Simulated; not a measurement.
GaAs/GaAs0.5P0.5 zinc blende (110) superlattice on GaAs (the alloy is one fixed pattern in a 16-atom cell, repeated, and so ordered) (the substrate's cell is 0.1 % off cubic on its mesh, so the two in-plane strains differ), space group Pm, with 8 atomic layers of GaAs and 8 of GaAs0.5P0.5 in each period (128 atoms).

GaAs/GaAs0.5P0.5 zinc blende (110) superlattice on GaAs (the alloy is one fixed pattern in a 16-atom cell, repeated, and so ordered) (the substrate's cell is 0.1 % off cubic on its mesh, so the two in-plane strains differ): a = 8.1283 Å, b = 11.4835 Å, c = 32.0086 Å, α = 90.00°, β = 90.00°, γ = 90.00°

The numbers are results of PBE (plane waves to 420 eV, PAW), not measurements. Spin–orbit coupling is left out; PBE gaps are too small against experiment. Its k-point mesh 4×3×1, Fermi–Dirac width 0.01 eV.

Task: List the levels next to the gap at Γ of this cell's own (folded) zone, from the top of the valence band (the table ends after a fixed count of bands, which can cut a degenerate set).

Result: 
```csv
band,E − E_v (eV)
v4,-0.114
v3,-0.080
v2,-0.016
v1,0.000
c1,0.287
c2,0.821
c3,0.840
c4,0.966
```
